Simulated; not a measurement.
Start of a relaxation of hexagonal WC (0 0 1) on rock-salt MgO (1 1 1) (film strained to the substrate, started from cuts of the bulks and a machine-learned relaxation; slabs Mg5O6 and W3C4, which can lie off the formulas), prepared with a machine-learned potential:

```xyz
18
Lattice="3.0078 0.0000 0.0318 1.5039 2.6048 0.0863 -0.3767 0.8546 23.0318" Properties=species:S:1:pos:R:3 pbc="T T T"
Mg     2.2224     0.6368     1.8216
Mg     3.6961     1.4763     4.3295
Mg     2.1643     2.2964     6.7916
Mg     2.1342     0.4792     9.2000
Mg     0.5874     1.2288    11.6702
O      3.7394     1.5228     0.7987
O      2.2070     2.3623     3.1096
O      2.1779     0.5840     5.5122
O      0.6452     1.3930     7.9800
O      2.1176     2.1625    10.4686
O      2.0801     0.3149    12.7158
W      2.0343     3.5509    15.5212
C      3.5624     2.7211    14.1464
W      1.9748     3.3910    18.3156
C      3.5136     2.6116    16.8965
W      1.9069     3.2642    21.1218
C      3.4500     2.4369    19.7210
C      3.3783     2.3441    22.4711
```

Level of theory: PBE (plane waves to 420 eV, PAW). Scalar-relativistic, without spin–orbit coupling; the runs are not spin-polarised. Its k-point mesh 12×12×1, Fermi–Dirac width 0.05 eV.

Held fixed: cell quantities a, b, gamma; free forces relaxed under 0.04 eV/Å.

Problem. What does it relax into, and how much energy is released?

Solution. The energy falls by 0.165 eV, and the end has space group P1.

```xyz
18
Lattice="3.0077 -0.0002 0.0397 1.5037 2.6043 0.1048 -0.3168 0.9831 23.0269" Properties=species:S:1:pos:R:3 pbc="T T T"
Mg     2.2444     0.6616     1.8248
Mg     3.7147     1.4473     4.3366
Mg     2.1775     2.2336     6.7996
Mg     2.1445     0.4171     9.1994
Mg     0.6078     1.2061    11.6739
O      3.7632     1.5666     0.7842
O      2.2272     2.3569     3.1156
O      2.1943     0.5384     5.5159
O      0.6572     1.3247     7.9794
O      2.1277     2.1136    10.4838
O      2.0979     0.3031    12.7496
W      2.0566     3.6940    15.5234
C      3.5854     2.8606    14.2256
W      2.0200     3.5998    18.3424
C      3.5424     2.7764    16.9580
W      1.9835     3.5084    21.1611
C      3.5059     2.6874    19.7094
C      3.4618     2.5958    22.4401
```
